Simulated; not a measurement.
Cost and result by functional for the surface energy of the (101) surface of tetragonal CuAl2 in its 1x1 cell (cut with top plane Al, bottom plane Al), outermost plane spacing 0.35 Å in the ideal cut, in the program (plane waves, PAW). Single points on the PBE structure, on one kind of machine; costs are rough ratios of the slab run's core time (references not counted) to the cheapest single point. r2SCAN's cost holds its higher cutoff (500 against 420 eV). Differences are taken against r2SCAN for comparison alone: no measured value is at hand, so the table doesn't rank accuracy.

Model: 18-atom slab, Al12Cu6, 10.2 Å thick at the start (thin: gaps and levels are the slab's own), 8x8x1 mesh, Fermi-Dirac 0.1 eV, dipole correction, all atoms relaxed; start symmetry kept, larger cells not searched; no spin, no spin-orbit, no U. These notes are the PBE run's.

| functional | relative cost | surface energy (J/m²) | less r2SCAN (J/m²) |
|---|---|---|---|
| LDA | 1 | 1.37 | 0.14 |
| RPBE | 1 | 1.01 | -0.21 |
| PBEsol | 1 | 1.33 | 0.10 |
| r2SCAN | 2 | 1.22 | 0.00 |
| PBE (the relaxed run's value) | – | 1.13 | -0.09 |

The values span 0.35 J/m², while the single points' costs differ by a factor of roughly 2. Differences are of unrounded values.

The program is a code for electronic structure.
